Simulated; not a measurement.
One structure in several materials: (110) film, 2 layers, bare. Model cells with vacuum, each cut from its own PBE crystal and relaxed in the symmetry of the start; in-plane lattice held, smallest surface cell. Spin was allowed only where a name says so.

Candidates: Pt (fcc), spin-polarised, net moment 0.0 μB; Ca (fcc); Al (fcc); Au (fcc). Spin-orbit coupling is left out.

Q: Rank these by work function (lowest first), as PBE gives it.

A: Ca (fcc) (2.8 eV), Al (fcc) (4.1 eV), Au (fcc) (4.8 eV), Pt (fcc), spin-polarised, net moment 0.0 μB (5.5 eV)
